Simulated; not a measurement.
**Point defects in ZnCu2SnS4**

Consider a 16-atom supercell of ZnCu₂SnS₄ (space group I-4, No. 82; conventional cell a = 5.4683 Å, c = 10.9348 Å) at its relaxed geometry. The supercell is not the conventional cell: it doubles the primitive cell and has edges of 7.73, 6.70 and 6.70 Å.

One neutral defect a cell, atoms relaxed at fixed cell.

Computed with PBE (PAW; 420 eV plane waves; scalar-relativistic without spin-orbit coupling).

| case | pressure | largest displacement of a host atom from its site in the perfect cell |
|---|---|---|
| perfect supercell | 0.0 GPa | – |
| S vacancy | 0.4 GPa | 0.66 Å |
| Sn on a Zn site (antisite) | … | … |
| S on a Zn site (antisite), symmetric start | 1.7 GPa | 0.32 Å |

### Question
What belongs in the blanks?

### Answer

- Sn on a Zn site (antisite), pressure: 3.3 GPa
- Sn on a Zn site (antisite), largest displacement of a host atom from its site in the perfect cell: 0.84 Å

In so small a cell the defect repeats every few ångströms: this is an ordered compound, not a dilute defect. The mesh was chosen for an insulator and is coarse for the gapless case. The S antisite kept a twofold axis from its symmetric start and may sit on a saddle. The S vacancy, whose site has no symmetry, started from the unshaken host positions, and the Sn antisite started slightly shaken. The final runs are not spin-polarised.
